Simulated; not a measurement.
Base system: ZrN in the rock salt structure (space group Fm-3m, No. 225; a = 4.586 Å; relaxed with 0.1 eV smearing). Axes: x, y, z lie along the cube axes.

Computed with r2SCAN, without spin-orbit coupling.

Before the change:

- Pressure: 0.0 GPa
- Shortest interatomic distance: 2.293 Å

Perturbation: a pure shear with ε_xy = ε_yx = -0.0391; the atoms relax in the strained cell.

Question: What happens to the energy relative to the base, pressure and shortest interatomic distance?

Answer: The energy increases by 30 meV/atom; the pressure (mean of the normal stresses, compression positive) goes from zero to 0.4 GPa; the shortest interatomic distance is still 2.293 Å.

Whether these cells are dynamically stable was not tested. The final runs are not spin-polarised. An odd electron count without spin: ZrN.
